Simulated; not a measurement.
Input and output of a zone-centre phonon calculation for WO3 (Pm-3m, 4 atoms in the cell).

Computed with LDA (PW92), default PAW files made with PBE (plane waves).

```xyz
4
Lattice="3.7948 0.0000 0.0000 0.0000 3.7948 0.0000 0.0000 0.0000 3.7948" Properties=species:S:1:pos:R:3 pbc="T T T"
W      0.0000     0.0000     0.0000
O      0.0000     0.0000     1.8974
O      1.8974     0.0000     0.0000
O      0.0000     1.8974     0.0000
```

Reference input (self-consistent single point, DFT, LDA (PW92), plane waves, default PAW files made with PBE): basis.ecutwfc = 420 eV; kpoints.mp_grid.grid = 7 7 7; hamiltonian.xc = lda; hamiltonian.pseudopotentials = {kind: paw} (the program's default PAW files); scf.occupations.method = fixed. This run's input differs from it in these lines:

Input:
```diff
@@ -12,3 +12,3 @@
 basis:
-  ecutwfc: 420.0
+  ecutwfc: 505.0
 kpoints:
@@ -20,6 +20,6 @@
   occupations: { method: fixed }
-output:
-  forces: true
-  eigenvalues: true
-  stress: true
+phonons:
+  method: dfpt
+  dielectric: true
+  rigid_motions: translations
```

The program printed (abridged):

```
SCF iter   1: F=—  HF=-11796.713604 eV  |F-HF|=—  |Δ(HF+E_count)|=         —  Δρ=1.94e-2  dr2=2.03e-1  ethr=1.77e-3  ⟨swp⟩=4.8  Hψ=8735  notcnv=0  defer=183
all-band conjugate gradients solve this SCF's bands
preconditioner: auto → Resta (q_TF=auto, 2.495 Å⁻¹)
SCF iter   2: F=—  HF=-11796.677048 eV  |F-HF|=—  |Δ(HF+E_count)|=   3.66e-2  Δρ=7.93e-3  dr2=2.52e-2  ethr=6.33e-4  ⟨swp⟩=2.5  Hψ=3906  notcnv=0  defer=158
   [... lines left out ...]
SCF iter   6: F=—  HF=-11796.671409 eV  |F-HF|=—  |Δ(HF+E_count)|=   1.09e-5  Δρ=4.19e-5  dr2=1.42e-6  ethr=4.03e-8  ⟨swp⟩=2.3  Hψ=2868  notcnv=0
SCF iter   7: F=—  HF=-11796.671410 eV  |F-HF|=—  |Δ(HF+E_count)|=   8.62e-8  Δρ=5.37e-6  dr2=1.56e-8  ethr=4.45e-9  ⟨swp⟩=2.0  Hψ=2604  notcnv=0
SCF iter   8: F=—  HF=-11796.671410 eV  |F-HF|=—  |Δ(HF+E_count)|=   6.22e-8  Δρ=1.50e-6  dr2=1.75e-9  ethr=4.87e-11  ⟨swp⟩=2.1  Hψ=2937  notcnv=0
SCF iter   9: F=-11796.671410 eV  HF=-11796.671410 eV  |F-HF|=1.82e-12  |Δ(HF+E_count)|=  9.06e-10  Δρ=1.45e-7  dr2=9.69e-12  ethr=1.00e-12  ⟨swp⟩=7.4  Hψ=13269  notcnv=0
SCF 1 converged in 9 iterations: F = -11796.671410 eV  dr2 = 9.69e-12
DFPT response loops at Γ: preconditioner auto → none (the input reference at scf.mixing.eps_inf says where Resta's filter doesn't serve); β = 0.50 …
── the response to a field inside a basis, on 10×10×10 k-points: an SCF that follows is theirs, and a resumed run solves both again ──
Crystal: 4 atoms, lattice volume = 54.646 Å³
Bands: 17, of which v1, the nominal top of the filled ones, is band 16 counted from 1 (15 counted from 0)
k-points: 35
Initial density: handed on by an earlier stage of this run
Initial wavefunctions: pseudopotential atomic-orbital guess (no wavefunctions were taken with the density)
Eigensolver: Dense (35 Hₖ)
   [... lines left out ...]
WARN: field response: ε∞ stands inside a basis, on 10×10×10 points …
Free energy (F): -11796.671410 eV
Fermi energy:    5.766867 eV
   [... lines left out ...]
        380.83      1            15.2176
        569.67      2            99.0151
        890.69      1           152.3593
  optical modes at Γ + LO–TO along q̂ = [0.0000, 0.0000, 1.0000]:
      ω (cm⁻¹)  modes    IR ((D/Å)²/amu)
       -289.43      2           236.1386
        224.75      3             0.0000
        380.83      1            15.2176
        569.67      2            99.0151
        890.69      1           152.3593
```

The ground state converged in 9 iterations, and a second SCF for the field response in 4 more.

Summary of the result:
| Item | Result |
|---|---|
| Free energy E − TS (on the zero of these files) | -11796.6714 eV |
| Top of the valence band (on the code's own zero) | 5.77 eV |
| Gap on the k-point mesh | 0.60 eV |
| Zone-centre frequencies (cm⁻¹; negative means imaginary) | -289, -289, -289, 0, 0, 0, 225, 225, 225, 570, 570, 570 |
| ε∞ from the field response on 10×10×10 k-points, which may be far from converged in small-gap cells (xx, yy, zz) | 9.38, 9.38, 9.38 |
| Born charges from the same response (mean of the diagonal, e) | W 13.29, O -4.43, O -4.43, O -4.43 |

The starting cell comes from a database of computed structures (which also holds hypothetical and non-ambient phases and stackings), without a prior relaxation at this level. Its lattice was rescaled by up to half a per cent. Spin-orbit coupling is off. The frequencies listed for the zone centre hold no LO-TO term. The imaginary modes show that this ideal cubic cell, held by symmetry, is a saddle and not the ground state of WO3.

Cost on one core of a shared machine: roughly 2 min.
